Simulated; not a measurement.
**PBE against PBEsol: HfSi2, uniaxial strain ε_zz = +1.77 %**

The reference is HfSi$_{2}$ (space group Cmcm, No. 63; a = 3.683 Å, b = 14.598 Å, c = 3.658 Å). Axes: x, y, z lie along a, b, c of the conventional cell.

(Cell as relaxed with PBE.)

Levels (PAW): PBE (420 eV, spin-orbit coupling left out); PBEsol (420 eV, scalar-relativistic without spin-orbit coupling).

Each level relaxes its own structure.

| base | PBE | PBEsol |
|---|---|---|
| volume per atom | 16.39 Å³ | 15.87 Å³ |
| band gap | zero | zero |

The change: uniaxial strain ε_zz = +1.77 %, all other strain components held at zero, atoms relaxed at fixed cell.

```json
[
 {"quantity": "shortest interatomic distance", "PBE": "244.0 pm", "PBEsol": "243.2 pm"},
 {"quantity": "band gap", "PBE": "zero", "PBEsol": "zero"},
 {"quantity": "pressure (mean of the normal stresses, compression positive)", "PBE": "-2.4 GPa", "PBEsol": "-2.7 GPa"},
 {"quantity": "energy relative to the base (free energy F)", "PBE": "+4.2 meV/atom", "PBEsol": "+4.4 meV/atom"}
]
```

PBE's shortest interatomic distance lies 0.8 pm above PBEsol's (0.3 %); PBE's pressure lies 0.20 GPa above PBEsol's; the two agree on the band gap. Neither level is exact; PBEsol is the comparison here, not a measurement.

Without a gap, meshes like the base's 13×13×13 leave anisotropic stresses uncertain by several tenths of a GPa, and small strain energies with them. Stability against distortions was not tested. The final runs are not spin-polarised.
